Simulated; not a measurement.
A computed series for PbS: pressure series

Start from PbS in the rock salt structure (space group Fm-3m, No. 225).

```
CELL_PARAMETERS angstrom
      0.00000     3.00453     3.00453
      3.00453     0.00000     3.00453
      3.00453     3.00453     0.00000
ATOMIC_POSITIONS crystal
  Pb 0.00000 0.00000 0.00000
  S  0.50000 0.50000 0.50000
```

Cell and atoms are relaxed at each pressure.

Method: PBE (PAW, no spin-orbit coupling).

```json
[
 {"variant": "base", "band gap": "0.49 eV", "width of the top valence band": "3.16 eV", "electron mass": "0.16 mₑ", "density": "7.32 g/cm³"},
 {"variant": "pressure −2 GPa", "band gap": "0.62 eV", "width of the top valence band": "2.87 eV", "electron mass": "0.19 mₑ along k, 0.16 mₑ across (at L)", "density": "7.03 g/cm³"},
 {"variant": "pressure −1 GPa", "band gap": "0.56 eV", "width of the top valence band": "3.02 eV", "electron mass": "0.17 mₑ along k, 0.16 mₑ across (at L)", "density": "7.18 g/cm³"},
 {"variant": "pressure 0.3 GPa", "band gap": "0.47 eV", "width of the top valence band": "3.20 eV", "electron mass": "–", "density": "7.37 g/cm³"},
 {"variant": "pressure 0.7 GPa", "band gap": "0.45 eV", "width of the top valence band": "3.25 eV", "electron mass": "0.14 mₑ along k, 0.16 mₑ across", "density": "7.42 g/cm³"},
 {"variant": "pressure 1.5 GPa", "band gap": "0.40 eV", "width of the top valence band": "3.36 eV", "electron mass": "0.13 mₑ along k, 0.16 mₑ across", "density": "7.52 g/cm³"},
 {"variant": "pressure 3 GPa", "band gap": "0.31 eV", "width of the top valence band": "3.54 eV", "electron mass": "0.11 mₑ along k, 0.16 mₑ across", "density": "7.71 g/cm³"},
 {"variant": "pressure 5 GPa", "band gap": "___", "width of the top valence band": "___", "electron mass": "0.070 mₑ along k, 0.15 mₑ across", "density": "___"}
]
```

### Question
Fill in the withheld entries from the trend.

### Answer

- pressure 5 GPa, band gap: 0.20 eV
- pressure 5 GPa, width of the top valence band: 3.78 eV
- pressure 5 GPa, density: 7.93 g/cm³

Spin-orbit coupling, missing from these scalar runs, narrows the gap of PbS by an amount comparable with the gaps listed, so they aren't to be set against measured ones. Load acts through the strain it causes; cell and atoms are relaxed under it. Effective masses come from finite differences of ±0.01 Å⁻¹. Along k means along the line from Γ to the band edge. No phonon test of stability was made. No other phases were tried under pressure. The base started in Pnma and relaxed to Fm-3m at this level. The gap shrinks steadily with pressure in this series; its absolute size depends on the functional and on the missing spin-orbit coupling.
